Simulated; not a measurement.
A structure of bcc V (0 0 1) on germanium (0 0 1) (film strained to the substrate, started from cuts of the bulks and a machine-learned relaxation; slabs Ge12 and V16, which can lie off the formulas) off equilibrium:

```yaml
crystal:
  lattice:
    - [4.07294, 0.00000, 0.15519]
    - [0.00000, 4.07294, 0.03486]
    - [0.83939, -0.37725, 28.58075]
  atoms:
    - { symbol: Ge, position: [0.19236, 0.33367, 0.03718] }
    - { symbol: Ge, position: [0.69013, 0.85094, 0.03698] }
    - { symbol: Ge, position: [0.60814, 0.56493, 0.16581] }
    - { symbol: Ge, position: [0.12821, 0.64231, 0.11713] }
    - { symbol: Ge, position: [0.05933, 0.06346, 0.26699] }
    - { symbol: Ge, position: [0.58405, 0.06526, 0.21629] }
    - { symbol: Ge, position: [0.50293, 0.58927, 0.36822] }
    - { symbol: Ge, position: [0.02795, 0.56638, 0.31775] }
    - { symbol: Ge, position: [0.95737, 0.99763, 0.46746] }
    - { symbol: Ge, position: [0.47874, 0.09331, 0.41873] }
    - { symbol: Ge, position: [0.40847, 0.85225, 0.54393] }
    - { symbol: Ge, position: [0.90759, 0.37024, 0.54313] }
    - { symbol: V, position: [0.86027, 0.36652, 0.65209] }
    - { symbol: V, position: [0.36003, 0.86630, 0.65213] }
    - { symbol: V, position: [0.88277, 0.86799, 0.59890] }
    - { symbol: V, position: [0.38278, 0.36112, 0.59825] }
    - { symbol: V, position: [0.81285, 0.36159, 0.76277] }
    - { symbol: V, position: [0.31286, 0.86169, 0.76277] }
    - { symbol: V, position: [0.83703, 0.86549, 0.70772] }
    - { symbol: V, position: [0.33708, 0.36548, 0.70766] }
    - { symbol: V, position: [0.76352, 0.35058, 0.87312] }
    - { symbol: V, position: [0.26354, 0.85001, 0.87305] }
    - { symbol: V, position: [0.78821, 0.85695, 0.81798] }
    - { symbol: V, position: [0.28819, 0.35697, 0.81798] }
    - { symbol: V, position: [0.71644, 0.34465, 0.98218] }
    - { symbol: V, position: [0.21596, 0.83745, 0.98185] }
    - { symbol: V, position: [0.73937, 0.84433, 0.92840] }
    - { symbol: V, position: [0.23925, 0.34411, 0.92874] }
```

Level of theory: PBE (plane waves to 420 eV, PAW). No spin–orbit coupling; the runs are not spin-polarised. Its k-point mesh 8×8×1, Fermi–Dirac width 0.05 eV.

### Question
What forces act on the atoms (eV/Å, in the order given), and what is the pressure?

### Answer
```json
[
 {"atom": "Ge1", "Fx": "-0.153", "Fy": "0.195", "Fz": "1.089"},
 {"atom": "Ge2", "Fx": "0.087", "Fy": "-0.176", "Fz": "0.224"},
 {"atom": "Ge3", "Fx": "-0.086", "Fy": "-0.107", "Fz": "0.162"},
 {"atom": "Ge4", "Fx": "0.069", "Fy": "-0.236", "Fz": "-0.545"},
 {"atom": "Ge5", "Fx": "-0.003", "Fy": "0.063", "Fz": "0.015"},
 {"atom": "Ge6", "Fx": "-0.030", "Fy": "0.023", "Fz": "0.177"},
 {"atom": "Ge7", "Fx": "0.049", "Fy": "0.010", "Fz": "-0.161"},
 {"atom": "Ge8", "Fx": "-0.009", "Fy": "0.009", "Fz": "-0.041"},
 {"atom": "Ge9", "Fx": "-0.028", "Fy": "0.390", "Fz": "0.469"},
 {"atom": "Ge10", "Fx": "0.044", "Fy": "-0.026", "Fz": "-0.222"},
 {"atom": "Ge11", "Fx": "-0.050", "Fy": "0.161", "Fz": "-0.125"},
 {"atom": "Ge12", "Fx": "0.110", "Fy": "-0.189", "Fz": "-1.113"},
 {"atom": "V13", "Fx": "0.008", "Fy": "-0.105", "Fz": "0.294"},
 {"atom": "V14", "Fx": "0.019", "Fy": "-0.044", "Fz": "0.114"},
 {"atom": "V15", "Fx": "-0.039", "Fy": "0.033", "Fz": "1.037"},
 {"atom": "V16", "Fx": "-0.065", "Fy": "-0.358", "Fz": "0.352"},
 {"atom": "V17", "Fx": "0.001", "Fy": "0.038", "Fz": "0.089"},
 {"atom": "V18", "Fx": "-0.019", "Fy": "0.007", "Fz": "0.110"},
 {"atom": "V19", "Fx": "0.011", "Fy": "0.014", "Fz": "-0.396"},
 {"atom": "V20", "Fx": "-0.011", "Fy": "-0.043", "Fz": "-0.289"},
 {"atom": "V21", "Fx": "0.005", "Fy": "0.007", "Fz": "0.282"},
 {"atom": "V22", "Fx": "-0.022", "Fy": "-0.025", "Fz": "0.383"},
 {"atom": "V23", "Fx": "0.018", "Fy": "-0.013", "Fz": "-0.111"},
 {"atom": "V24", "Fx": "0.001", "Fy": "-0.037", "Fz": "-0.092"},
 {"atom": "V25", "Fx": "0.089", "Fy": "0.304", "Fz": "-0.344"},
 {"atom": "V26", "Fx": "0.017", "Fy": "-0.055", "Fz": "-0.963"},
 {"atom": "V27", "Fx": "0.000", "Fy": "0.057", "Fz": "-0.072"},
 {"atom": "V28", "Fx": "-0.010", "Fy": "0.102", "Fz": "-0.324"}
]
```

Pressure: 4.64 GPa.
